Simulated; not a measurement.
## SrCoO3: x(Cu) = 0.5, 10 atoms, P4/mmm (arrangement B)

Consider SrCoO₃ in the cubic perovskite structure (space group Pm-3m, No. 221; a = 3.769 Å; ferromagnetic).

The other end (x = 1) is SrCuO3 in the cubic perovskite structure (space group Pm-3m, No. 221; a model cell, its experimental status unchecked): 11.13 Å³/atom, gap zero; this end may not be an ambient phase.

The change: a fraction x = 0.5 of the Co sites is given to Cu, ordered as alternating Co and Cu layers along c in a cell of 10 atoms (starting symmetry P4/mmm) and fully relaxed.

The values are results of PBEsol (PAW; 420 eV plane waves; no SOC), not measurements. Settings: 12×12×6 k-points, 0.05 eV Fermi–Dirac smearing, for the changed cell.

```csv
quantity,base,changed,shift
volume per atom,10.71 Å³,10.97 Å³,+0.26 Å³
shortest interatomic distance,1.885 Å,1.822 Å,-0.0624 Å
band gap,zero,zero,–
magnetic state,ferromagnetic,ferromagnetic,–
largest site moment,1.69 μB,1.71 μB,+0.027 μB
mixing energy (to 0.01 eV only) (against an end that may be hypothetical),–,-0.01 eV/atom,–
deviation of the volume from the linear (Vegard-type) interpolation,–,+0.5 %,–
```

These are small ordered cells, not random alloys; other orderings at the same x differ. No phonon test of stability was made. No Hubbard U is applied and the magnetic state is the run's own (Sr2CoCuO6 ferromagnetic; SrCoO3 ferromagnetic; SrCuO3 not spin-polarised); small cells can't hold the antiferromagnetic order that many such compounds have, so gaps and moments can be off. Spin-polarised in the final run: Sr2CoCuO6 and base; the other runs are not. An odd electron count without spin: SrCuO3. Many cubic perovskites are stable only at high temperature; tilts and polar distortions were not tested.
